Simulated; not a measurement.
# Point defects in K2P3

The parent structure is a 20-atom supercell of K$_{2}$P$_{3}$ (space group Fmmm, No. 69; a = 8.5232 Å, b = 9.2597 Å, c = 14.1534 Å; a cell from a computed database, its experimental status unchecked) at its relaxed geometry.

One neutral defect a cell, atoms relaxed at fixed cell.

Method: PBEsol (PAW; 420 eV plane waves; no spin-orbit coupling).

| case | gap of the supercell | pressure | largest displacement of a host atom from its site in the perfect cell |
|---|---|---|---|
| perfect supercell | 0.57 eV | 0.0 GPa | – |
| K on a P site (antisite) | 0.72 eV | 0.4 GPa | 0.59 Å |
| P interstitial (started 2.55 Å from the nearest host atom), symmetric start | zero | 0.9 GPa | 0.24 Å |
| Rb on a K site | 0.56 eV | 0.3 GPa | 0.05 Å |
| K vacancy, symmetric start | zero | 0.0 GPa | 0.17 Å |
| Na on a K site | ___ | ___ | ___ |

Problem. Complete the table.

Solution. 
- Na on a K site, gap of the supercell: 0.51 eV
- Na on a K site, pressure: -0.5 GPa
- Na on a K site, largest displacement of a host atom from its site in the perfect cell: 0.06 Å

Other magnetic orders, which the real material may have, were not ruled out. In so small a cell the defect repeats every few ångströms: this is an ordered compound, not a dilute defect. A case with no gap was solved on a k-mesh chosen for an insulator, which is coarse for it. Defects with a symmetric start kept the site's symmetry and may sit on a saddle; the others started slightly shaken. Seeded moments were not kept for K on a P site (antisite), P interstitial (started 2.55 Å from the nearest host atom), Rb on a K site and K vacancy and more.
